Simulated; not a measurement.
The structure below was relaxed with PBEsol, no spin-orbit coupling, at P = 7.5 GPa.

```
CELL_PARAMETERS angstrom
      4.05790     0.00000     0.00000
     -2.02895     3.51425     0.00000
      0.00000     0.00000     2.44709
ATOMIC_POSITIONS crystal
  Co 0.00000 0.00000 0.00000
  Si 0.33333 0.66667 0.50000
  Si 0.66667 0.33333 0.50000
```

Question: Find the space group and the Wyckoff positions.

Answer: Space group P6/mmm (No. 191); a = b = 4.0579 Å, c = 2.4471 Å, α = β = 90.00°, γ = 120.00°

| atom | site | symmetry | x | y | z |
|---|---|---|---|---|---|
| Co | 1a | 6/mmm | 0.0000 | 0.0000 | 0.0000 |
| Si | 2d | -6m2 | 0.3333 | 0.6667 | 0.5000 |

Question: Describe the coordination.

Answer: The crystal has 3 atoms in its conventional cell. Cell: a = 4.0579 Å, b = 4.0579 Å, c = 2.4471 Å, α = 90.00°, β = 90.00°, γ = 120.00°. Co is surrounded by 2 Co at 2.447 Å and 12 Si at 2.643 Å. Si is coordinated by 5 Si at 2.343–2.447 Å and 6 Co at 2.643 Å. (Neighbours: up to the widest gap in distance over summed covalent radii, below 1.35, at either atom; cation-cation and far metal-metal contacts left out.)

Relaxations can't break the symmetry they start with, and stability was not tested. Run without spin polarisation: CoSi2. This AlB2-type cell is hypothetical; known CoSi2 has the cubic fluorite structure.
